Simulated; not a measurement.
N (P2₁3, No. 198, 8 atoms in the cell; start COD 1527603; another form than the element's usual one)

Method: G0W0@PBEsol (hard PAW, contour deformation, complete-basis limit).

Run with largest k mesh 4×4×4 (not extrapolated in the mesh).

Cell (measured lattice):

```
N
1.0
    5.65000     0.00000     0.00000
    0.00000     5.65000     0.00000
    0.00000     0.00000     5.65000
N
8
Direct
  0.07350   0.07350   0.07350
  0.42650   0.92650   0.57350
  0.57350   0.42650   0.92650
  0.92650   0.57350   0.42650
  0.96120   0.96120   0.96120
  0.53880   0.03880   0.46120
  0.46120   0.53880   0.03880
  0.03880   0.46120   0.53880
```

```json
{
  "band_gap": "13.77 eV (indirect)"
}
```

Note: cell and atoms aren't relaxed at this level; the gap holds a correction of +0.09 eV to the complete basis.

It cost roughly 80 core-minutes of CPU time.

The program is a quantum-chemistry and plane-wave code.
